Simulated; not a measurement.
Functionals compared on F on the 1x1 (101) (indexed on the two-atom tetragonal cell) surface of TiAl (cut with top plane Al + Ti), one in a 2x1 cell, started at the site 'bridge Ti-Ti (span 2.8 Å)', in the program (plane waves, PAW). The structure was relaxed with PBE; the other rows are single points on it, each with its references at the same level. Cutoff 420 eV (500 eV for r2SCAN).

Slab: 17 atoms, 7.1 Å thick at the start under the adsorbate (thin: gaps and levels are the slab's own); k 5x6x1, smearing 0.1 eV, dipole-corrected; 8 atoms held, the rest relaxed; held to the start's symmetry, so lower structures may exist; no spin, no spin-orbit, no U, no dispersion correction. At the end it is bonded to Al + 2 Ti. In PBE it is, or lies within 0.03 eV of, the lowest of the starts that converged. These notes are the PBE run's. Adsorption energies are against ½ F2(g). A negative adsorption energy means that the adsorbate is more stable on the surface than in its reference.

| functional | adsorption energy (eV) | work function of the top face (eV) | change of the work function (eV) | rough cost of the single point |
|---|---|---|---|---|
| PBE | -4.82 | 4.31 | 0.01 | – |
| RPBE | ___ | ___ | 0.00 | roughly 70 core-seconds |
| r2SCAN | -5.21 | 4.35 | -0.02 | roughly 2.2 core-minutes |

Some entries are withheld; supply them.


- RPBE, adsorption energy (eV): -4.59
- RPBE, work function of the top face (eV): 4.19

The program is a code for electronic structure.
